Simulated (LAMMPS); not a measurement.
SiC (zinc blende) at 2610 K and zero pressure, started from the melt, with several potentials, in cells of their own sizes.

The levels:
- MEAM SiC.meam: classical MD, pair style meam, file SiC.meam (LAMMPS)
- SiC.edip: classical MD, pair style edip/multi, file SiC.edip (LAMMPS)
- SiC.gw: classical MD, pair style gw, file SiC.gw (LAMMPS)
- SiC.vashishta: classical MD, pair style vashishta, file SiC.vashishta (LAMMPS); P. Vashishta, R. K. Kalia, A. Nakano, and J. P. Rino. J. Appl. Phys. 101, 103515 (2007).
- SiCGe.tersoff-Si(D)-C: classical MD, pair style tersoff, file SiCGe.tersoff (SiCGe.tersoff-Si(D)-C) (LAMMPS); Tersoff, Phys Rev B, 39, 5566 (1989)
- SiC_Erhart-Albe.tersoff: classical MD, pair style tersoff, file SiC_Erhart-Albe.tersoff (LAMMPS); Erhart and Albe, Phys Rev B, 71, 035211 (2005)

```json
[
 {"potential": "SiC.edip", "state": "liquid", "volume": "14.24 ± 0.03 Å³/atom", "first peak of g(r), C-Si": "1.95 Å, height 3.4", "coordination number of C by Si": "2.43 (counted to 2.50 Å)", "self-diffusion coefficient of C (not corrected for cell size)": "(4.4 ± 0.2) × 10^-5 cm²/s", "viscosity": "-", "mean phonon frequency": "15.4 THz", "rough cost (ms per atom and simulated ps)": "3 to 10"},
 {"potential": "MEAM SiC.meam", "state": "liquid", "volume": "12.11 ± 0.04 Å³/atom", "first peak of g(r), C-Si": "2.05 Å, height 5.0", "coordination number of C by Si": "3.89 (counted to 2.62 Å)", "self-diffusion coefficient of C (not corrected for cell size)": "-", "viscosity": "-", "mean phonon frequency": "21.7 THz", "rough cost (ms per atom and simulated ps)": "3 to 10"},
 {"potential": "SiC.gw", "state": "liquid", "volume": "11.41 ± 0.03 Å³/atom", "first peak of g(r), C-Si": "1.91 Å, height 5.6", "coordination number of C by Si": "3.73 (counted to 2.42 Å)", "self-diffusion coefficient of C (not corrected for cell size)": "(7.4 ± 0.3) × 10^-6 cm²/s", "viscosity": "24 ± 3 mPa s", "mean phonon frequency": "17.1 THz", "rough cost (ms per atom and simulated ps)": "3 to 10"},
 {"potential": "SiCGe.tersoff-Si(D)-C", "state": "slow or partial motion within 60 ps, no clear phase", "volume": "14.19 ± 0.05 Å³/atom", "first peak of g(r), C-Si": "1.85 Å, height 3.8", "coordination number of C by Si": "1.72 (counted to 2.38 Å)", "self-diffusion coefficient of C (not corrected for cell size)": "-", "viscosity": "-", "mean phonon frequency": "20.2 THz", "rough cost (ms per atom and simulated ps)": "3 to 10"},
 {"potential": "SiC_Erhart-Albe.tersoff", "state": "slow or partial motion within 60 ps, no clear phase", "volume": "15.71 ± 0.03 Å³/atom", "first peak of g(r), C-Si": "1.87 Å, height 4.9", "coordination number of C by Si": "2.15 (counted to 2.42 Å)", "self-diffusion coefficient of C (not corrected for cell size)": "-", "viscosity": "-", "mean phonon frequency": "19.0 THz", "rough cost (ms per atom and simulated ps)": "1 to 3"},
 {"potential": "SiC.vashishta", "state": "liquid", "volume": "14.14 ± 0.02 Å³/atom", "first peak of g(r), C-Si": "1.88 Å, height 5.5", "coordination number of C by Si": "-", "self-diffusion coefficient of C (not corrected for cell size)": "(7.8 ± 0.4) × 10^-5 cm²/s", "viscosity": "2.8 ± 0.2 mPa s", "mean phonon frequency": "12.5 THz", "rough cost (ms per atom and simulated ps)": "10 to 30"}
]
```

Costs are rough: whole-run CPU time with set-up and analysis, from shared machines, in bands a factor of about three wide.

Caution (rows SiC.edip; SiCGe.tersoff-Si(D)-C; SiC_Erhart-Albe.tersoff): enthalpy drifts during the constant-pressure average: a transition or slow ageing; fluctuation values are void.

Caution: at ambient pressure real SiC sublimes or decomposes before or as it melts, so this liquid is the model's.

Caution (rows SiC.edip; SiC.vashishta): a run this short can hold a crystal over, or a liquid under, the potential's own melting point, which these runs don't give.

Caution (row MEAM SiC.meam): this liquid lies under the melting point of about 3560 K that MEAM SiC.meam gives, so it is undercooled.

Caution (row SiC.gw): this liquid lies under the melting point of about 3090 K that SiC.gw gives, so it is undercooled.

States go by the mean squared displacement: a species diffuses where it passes 1.5 Å², still rises and gives D over 1e-6 cm²/s; a crystal has left its structure where atoms lie 0.35 Å off their sites on average or a cubic box changes its shape by 3 %, or the axial ratios of another lie 8 % off the starting cell's, which the potential's own relaxation can also do.

Errors of D are the spread over four groups of atoms in one short run; a floor of about 5 %, a picked value, is safer.

The ± values are statistical; the model's systematic error is not in them.
